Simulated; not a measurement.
BAs (F-43m), PBEsol, rigid bands: N_c = 3.37e19 cm⁻³ at 300 K and an electron conductivity mass of 0.303 mₑ.

Q: For 1e16 electrons per cm³ at 300 K, place the Fermi level, estimate the Seebeck coefficient of a parabolic band with constant τ, and give mobility and conductivity for τ = 20 fs.

A: The level lies k_BT ln(N_c/n) = 0.210 eV below the conduction-band minimum. S ≈ −(k_B/e)[ln(N_c/n) + 5/2] = -915 μV/K, against -915 μV/K from the full bands (mean over directions). μ = eτ/m = 116 cm²/(V·s) and σ = neμ = 0.186 S/cm. τ is assumed, not computed.

Band transport and this doping are assumed; polarons and phonon drag are left out. Spin-orbit coupling is left out.
